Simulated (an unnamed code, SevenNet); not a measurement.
## Ladder of methods for the lattice constant a of cubic perovskite CsHgCl3

Reference value: 5.41 Å (measured, temperature not stated, not corrected to a static lattice; as tabulated in Moreira and Dias (2007), arXiv:cond-mat/0703451).

```csv
level (code),value (Å),difference (%)
SevenNet-l3i5,5.407,-0.06
LDA (unnamed code),5.180,-4.25
PBE (unnamed code),5.397,-0.24
PBE+SOC (unnamed code),5.388,-0.41
PBEsol (unnamed code),5.268,-2.62
PBEsol+SOC (unnamed code),5.260,-2.77
PBE-D3(BJ) (unnamed code),5.331,-1.46
PBE-D4 (unnamed code),5.338,-1.33
rVV10 (unnamed code),5.352,-1.07
r²SCAN (unnamed code),5.325,-1.57
r²SCAN+SOC (unnamed code),5.318,-1.70
HSE06 (unnamed code),5.342,-1.26
```

The reference's temperature isn't stated, so close values are not ranked against it. Off by more than 1.25 %, or 1.75 % on the side where a correction would as a rule narrow the miss (bounds picked here): LDA (-4.25 %), PBEsol+SOC (-2.77 %), PBEsol (-2.62 %).

The measured value isn't corrected to a static lattice, so vibrations enter the comparison. A static lattice is as a rule a little smaller than the measured one.  Density-functional levels without +SOC have no spin–orbit coupling. SevenNet-l3i5, LDA, PBE, PBE+SOC, PBEsol, PBEsol+SOC, PBE-D3(BJ), PBE-D4, rVV10, r²SCAN, r²SCAN+SOC, HSE06: the relaxation could not lower the start's symmetry, so the cell can be a saddle point above a distorted one. Cutoffs and k meshes differ between the levels. The unnamed code's density-functional and Hartree–Fock values are scalar-relativistic unless marked +SOC, with PAW data made under PBE.

Machine-learned potentials (SevenNet-l3i5) are trained on DFT data: a solid inside that data is no test of them.

Differences are worked out from the printed values.

The unnamed code is an electronic-structure program.
